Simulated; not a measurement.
CO on the 1x1 (111) surface of ScAl3 (cut with top plane 3 Al + Sc), one in a 1x1 cell, energies for each (29.2 Å²). Energies are against CO(g), without zero-point or thermal terms; each row is named by its start.

Host crystal: ScAl3, a metal or without a clear band gap (PBE).

Level of theory: PBE (plane waves to 420 eV, PAW).

Set-up: 18 atoms, 7.4 Å thick at the start under the adsorbate (thin: gaps and levels are the slab's own); mesh 6x6x1; 0.1 eV smearing; dipole correction on; 8 atoms held, the rest relaxed; each run with such symmetry as its start has; no spin, no spin-orbit, no U, no dispersion correction.

A negative adsorption energy means that the adsorbate is more stable on the surface than in its reference. Starts that drift may end in the same place. Heights count from the host atoms within 0.3 Å of the top one.

```
starting site                           E_ads (eV)  height (Å)  nearest host atom (Å)  bonded to  Δ work function (eV)  lateral drift (Å)
--------------------------------------  ----------  ----------  ---------------------  ---------  --------------------  -----------------
top Al                                           …        1.95                Al 2.00         Al                  0.38                0.6
top Sc                                       -1.06        2.11                Sc 2.24         Sc                  0.79                0.0
hollow Al-Al-Sc over Al at depth 4.9 Å       -1.06        2.11                Sc 2.24         Sc                  0.79                1.7
hollow Al-Al-Sc over Al at depth 2.5 Å       -1.06        2.11                Sc 2.24         Sc                  0.79                1.7
```

**Question.** Complete the blanks.

**Answer.** 
- top Al, E_ads (eV): -0.49
